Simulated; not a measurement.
# How the smallest direct gap on the k points sampled of stishovite (SiO2) moves with the method

No measured value is used here.

```
level (code)            value (eV)  cell (Å³/atom)
----------------------  ----------  --------------
LDA                  5.60            7.76
PBE                  5.62            7.76
PBE-D3(BJ)           5.30            7.90
PBE-D4               5.31            7.90
PBEsol-D3(BJ)  (withheld)            7.75
r²SCAN         (withheld)            7.76
r²SCAN-D4            6.62            7.74
HSE06                7.73            7.76
PBE0           (withheld)            7.76
r²SCAN0              9.14            7.76
Hartree–Fock        17.99            7.76
G0W0@PBE       (withheld)            7.76
```

Q: Some entries are withheld; supply them.

A: 
- PBEsol-D3(BJ), value (eV): 5.55
- r²SCAN, value (eV): 6.58
- PBE0, value (eV): 8.50
- G0W0@PBE, value (eV): 8.78

Computed values are for a static lattice.  Values are at the measured cell (atoms relaxed with PBEsol); PBE-D3(BJ) at the level's own equilibrium cell; PBE-D4 at the level's own relaxed cell; PBEsol-D3(BJ) at the level's own relaxed cell; r²SCAN-D4 at the level's own equilibrium cell. Cutoffs and k meshes differ between the levels. The program's density-functional and Hartree–Fock values are scalar-relativistic unless marked +SOC, with PAW data made under PBE.
